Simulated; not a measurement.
Consider this model of molten Si$_{30}$C$_{12}$N$_{24}$. The frame is taken from the liquid, at a set temperature of 3300 K (mean kinetic temperature of the stretch 3120 K), run with the CHGNet potential and a short-range wall. N atoms were pushed apart under 1.9 Å during the dynamics, to hinder bonds among them. The volume is set by the preparation, not predicted. It is a model cell: composition and starting density were chosen by hand, and all elements were melted together. Levels lie close to the Fermi energy in this frame, and no moments were tried. The stretch lasted under a few ps.

```yaml
crystal:
  lattice:
    - [9.13881, 0.00000, 0.00000]
    - [0.00000, 9.13881, 0.00000]
    - [0.00000, 0.00000, 9.13881]
  atoms:
    - { symbol: Si, position: [0.75882, 0.25843, 0.53892] }
    - { symbol: Si, position: [0.59974, 0.10299, 0.20342] }
    - { symbol: Si, position: [0.62811, 0.10201, 0.97685] }
    - { symbol: Si, position: [0.99742, 0.46979, 0.37547] }
    - { symbol: Si, position: [0.20453, 0.10865, 0.66001] }
    - { symbol: Si, position: [0.87869, 0.53883, 0.76845] }
    - { symbol: Si, position: [0.54485, 0.44806, 0.13016] }
    - { symbol: Si, position: [0.37080, 0.75997, 0.34424] }
    - { symbol: Si, position: [0.24089, 0.81601, 0.70716] }
    - { symbol: Si, position: [0.42938, 0.83646, 0.02994] }
    - { symbol: Si, position: [0.14254, 0.12835, 0.98436] }
    - { symbol: Si, position: [0.90180, 0.14416, 0.20944] }
    - { symbol: Si, position: [0.07527, 0.89327, 0.14336] }
    - { symbol: Si, position: [0.09781, 0.74304, 0.89431] }
    - { symbol: Si, position: [0.78748, 0.43301, 0.27024] }
    - { symbol: Si, position: [0.29001, 0.52099, 0.57811] }
    - { symbol: Si, position: [0.66107, 0.36506, 0.89158] }
    - { symbol: Si, position: [0.79532, 0.78987, 0.93523] }
    - { symbol: Si, position: [0.80468, 0.72148, 0.50547] }
    - { symbol: Si, position: [0.05855, 0.80147, 0.46653] }
    - { symbol: Si, position: [0.43280, 0.16576, 0.42094] }
    - { symbol: Si, position: [0.94476, 0.28273, 0.85344] }
    - { symbol: Si, position: [0.92396, 0.42020, 0.00528] }
    - { symbol: Si, position: [0.24029, 0.43348, 0.07223] }
    - { symbol: Si, position: [0.11223, 0.22394, 0.32470] }
    - { symbol: Si, position: [0.78287, 0.94577, 0.27675] }
    - { symbol: Si, position: [0.45502, 0.22935, 0.80938] }
    - { symbol: Si, position: [0.60049, 0.61839, 0.79667] }
    - { symbol: Si, position: [0.93898, 0.99755, 0.75793] }
    - { symbol: Si, position: [0.55204, 0.93458, 0.54323] }
    - { symbol: C, position: [0.62434, 0.63912, 0.38861] }
    - { symbol: C, position: [0.24586, 0.80094, 0.07182] }
    - { symbol: C, position: [0.43601, 0.50740, 0.72293] }
    - { symbol: C, position: [0.69525, 0.99879, 0.72775] }
    - { symbol: C, position: [0.80583, 0.64217, 0.24000] }
    - { symbol: C, position: [0.68892, 0.97318, 0.87911] }
    - { symbol: C, position: [0.65130, 0.59575, 0.23569] }
    - { symbol: C, position: [0.72456, 0.66827, 0.66633] }
    - { symbol: C, position: [0.71422, 0.39972, 0.67126] }
    - { symbol: C, position: [0.42939, 0.89229, 0.76477] }
    - { symbol: C, position: [0.10790, 0.09266, 0.18067] }
    - { symbol: C, position: [0.37604, 0.69588, 0.16458] }
    - { symbol: N, position: [0.58976, 0.77083, 0.94410] }
    - { symbol: N, position: [0.51415, 0.49591, 0.95813] }
    - { symbol: N, position: [0.81102, 0.19906, 0.03686] }
    - { symbol: N, position: [0.96279, 0.65283, 0.42763] }
    - { symbol: N, position: [0.36296, 0.55315, 0.20472] }
    - { symbol: N, position: [0.59091, 0.19338, 0.49510] }
    - { symbol: N, position: [0.78655, 0.11705, 0.71132] }
    - { symbol: N, position: [0.05138, 0.93948, 0.60730] }
    - { symbol: N, position: [0.46809, 0.66635, 0.46088] }
    - { symbol: N, position: [0.23295, 0.23064, 0.49731] }
    - { symbol: N, position: [0.79500, 0.55727, 0.93001] }
    - { symbol: N, position: [0.11159, 0.41607, 0.23527] }
    - { symbol: N, position: [0.40064, 0.95760, 0.40484] }
    - { symbol: N, position: [0.72502, 0.91189, 0.45952] }
    - { symbol: N, position: [0.77705, 0.75718, 0.15848] }
    - { symbol: N, position: [0.00931, 0.89518, 0.31478] }
    - { symbol: N, position: [0.38747, 0.06084, 0.72647] }
    - { symbol: N, position: [0.28254, 0.25323, 0.92193] }
    - { symbol: N, position: [0.48738, 0.00378, 0.07100] }
    - { symbol: N, position: [0.95009, 0.84118, 0.86637] }
    - { symbol: N, position: [0.92450, 0.17028, 0.42678] }
    - { symbol: N, position: [0.61843, 0.32866, 0.22663] }
    - { symbol: N, position: [0.20732, 0.69346, 0.51970] }
    - { symbol: N, position: [0.09145, 0.55633, 0.99174] }
```

Method: PBE, scalar-relativistic without spin-orbit coupling (plane waves to 420 eV, PAW). Sampling: the zone centre alone; Fermi-Dirac width 0.1 eV; no spin polarisation. One k-point is coarse where levels lie close to the Fermi energy, as here: forces can move by some tenths of an eV/Å on a denser mesh.

Problem. What static pressure (without the ions' kinetic part) does the frame have on this sampling and cutoff?

Solution. 4.63 GPa

Problem. Give the DFT forces beside those of the CHGNet potential, and the mean absolute difference of the components.

Solution. 
```
atom     Fx     Fy     Fz  Fx CHGNet  Fy CHGNet  Fz CHGNet
----  -----  -----  -----  ---------  ---------  ---------
Si1    0.69  -2.11   0.05       1.20      -2.14      -0.17
Si2   -3.74   1.56   4.18      -2.16       1.19       2.05
Si3   -1.54   5.52   1.74      -2.07       6.25       2.20
Si4    1.33   0.98   1.54       0.88       0.46       0.66
Si5   -0.63   0.85  -1.15      -0.29       0.33      -1.30
Si6    0.20  -0.45  -5.44      -2.48      -0.20      -4.62
Si7   -3.90   6.92   0.57      -3.11       5.12      -0.50
Si8   -1.13   3.96   3.45      -0.50       3.22       1.70
Si9    0.57  -1.11  -1.54      -0.09      -0.75      -1.49
Si10   1.86   0.10  -3.09       2.09       0.68      -2.38
Si11   0.29   0.87  -2.01       0.70       1.51      -1.25
Si12  -0.56   0.01  -1.16       0.17       0.43       0.45
Si13   1.44   0.60   0.93       0.96      -0.10       0.74
Si14   4.49  -4.71   2.46       3.22      -3.26       2.71
Si15  -1.64  -1.12  -1.83      -0.86      -0.94      -1.52
Si16   0.71   0.56  -0.38       1.86       1.15       0.30
Si17   0.21   1.18  -2.33      -0.59       1.46      -2.19
Si18  -6.05  -2.10   3.94      -4.39      -1.04       2.61
Si19  -5.03   0.31  -2.21      -2.76       0.41      -2.31
Si20   1.85   2.16   0.12       0.88       1.39      -0.15
Si21  -3.61  -1.47  -1.74      -2.32      -1.32      -0.60
Si22   1.50  -7.59  -6.86       1.15      -6.91      -4.91
Si23   0.28   9.02   8.91       0.11       8.08       7.26
Si24  -1.87   2.13   0.34      -0.95       1.26      -0.18
Si25   1.67   1.68   4.27      -0.21       1.09       2.99
Si26   0.95  -2.68   1.53       1.31      -2.68       1.34
Si27  -3.02   0.51   0.28      -1.76       1.05       0.94
Si28  -4.04  -0.38   2.40      -3.60      -0.26       2.49
Si29   2.43   1.37  -1.14       0.87       0.98      -1.09
Si30   0.08  -0.29   1.79       0.17       0.38       0.17
C31   -1.71  -0.57   0.30      -5.27       0.27       1.84
C32   -2.74  -0.35  -0.27      -1.23      -1.15       0.05
C33   -0.76   0.19  -1.22      -0.90      -0.53      -0.60
C34   -1.16   0.43  -0.93      -1.35       0.50       0.55
C35   -0.05  -0.53  -2.81      -1.55       0.61      -3.52
C36    3.15  -8.30  -4.81       3.46      -8.38      -5.09
C37   -1.79  -0.20   4.62      -0.08      -0.83       4.07
C38    3.33   0.42   1.30       3.64      -0.50       1.91
C39    1.21   1.36   3.06       1.85       1.26       3.16
C40   -2.58   1.51  -2.30      -2.38       3.46      -2.97
C41   -0.42   1.77  -1.33       0.33       1.41      -2.20
C42   -2.01   1.23  -1.62      -2.56       0.44      -0.48
N43    1.73  -1.60  -2.50       0.51      -1.50      -1.47
N44    2.10  -1.88  -2.28       1.17      -1.56      -1.80
N45   -0.12  -1.40   0.72       0.80      -0.25      -0.14
N46   -2.41  -1.39   1.39      -1.18      -2.22       0.82
N47    0.00  -4.33  -2.50      -0.15      -1.41      -2.54
N48    0.71  -1.05   1.32      -0.08      -1.10       0.65
N49    1.58  -0.72  -1.73       1.78      -1.07      -1.83
N50    1.11  -0.61   0.78       1.73       0.23       1.60
N51    5.60  -1.72   0.13       6.36      -2.35      -0.90
N52    1.92  -1.63  -1.05       1.19      -1.88      -0.88
N53   -0.68   1.36   1.76       0.26      -0.03       1.61
N54    0.79  -3.28   0.60       0.30      -2.23       0.50
N55    1.40  -0.25   1.53       0.85       0.01       0.90
N56    1.63  -2.30  -1.43       0.66      -1.18      -0.64
N57    2.19   4.19  -1.79       2.77       3.48      -0.93
N58   -0.38  -1.50   1.23      -1.12      -0.54      -0.20
N59    0.02   0.26   0.02       0.07      -2.36       0.82
N60    0.23   1.15   1.40      -0.19       0.31       1.85
N61    1.31   3.22   1.48       0.61       2.51       2.32
N62   -0.35   1.45  -1.03      -0.22       1.91      -0.84
N63   -0.63   1.78  -2.31      -0.86       3.10      -2.34
N64    2.10  -5.23   2.06       2.29      -5.45       2.51
N65    1.90   2.47   0.95       1.65       1.49       1.33
N66   -0.04  -0.22  -0.33      -0.53      -1.31      -1.07
```
(forces in eV/Å)
Mean absolute difference 0.732 eV/Å against an r.m.s. DFT component of 2.48 eV/Å.
